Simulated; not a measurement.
An input (PBE, PAW, 420 eV (no spin-orbit coupling)):

Input:
```yaml
crystal:
  lattice:
    - [4.5083680481, 0, 0]
    - [0, 4.5083680481, 0]
    - [2.2541840241, -2.2541840241, 3.10104032]
  atoms:
    - { symbol: Se, position: [0.25, 0.25, 0.5] }
    - { symbol: Hg, position: [0, 0, 0] }
basis: { ecutwfc: 420, ecutrho_ratio: 4, xc_grid: 2, fft_grid_basis: typed }
kpoints: { mp_grid: { grid: [13, 13, 13] } }
hamiltonian:
  xc: pbe
  dispersion: none
  pseudopotentials: { kind: paw }
scf: { occupations: { method: fermi_dirac, width: 0.05 } }
relax: { f_tol: 0.005, max_steps: 50, cell: { stress_tol: 0.01, fix: [a, b, gamma] } }
output: { forces: true, stress: true }
checkpoint: { write: state.ck, write_every: 1000 }
```

Q: Which symmetry and how many k-points will the program report, and about how many plane waves at Γ?

A: Space group I-4m2 (ITA 119) with 8 operations, k-points 196 of 2197, and 1235 plane waves at Γ.

Q: And the final pressure?

A: -0.42 GPa (compression positive).

The cells carry an imposed strain or load. No phonon test of stability was made. The final runs are not spin-polarised. The cell was made from HgSe in the zinc blende structure (space group F-43m, No. 216) by this change: biaxial strain +1.85 %, plane normal [001], relaxed out of plane.
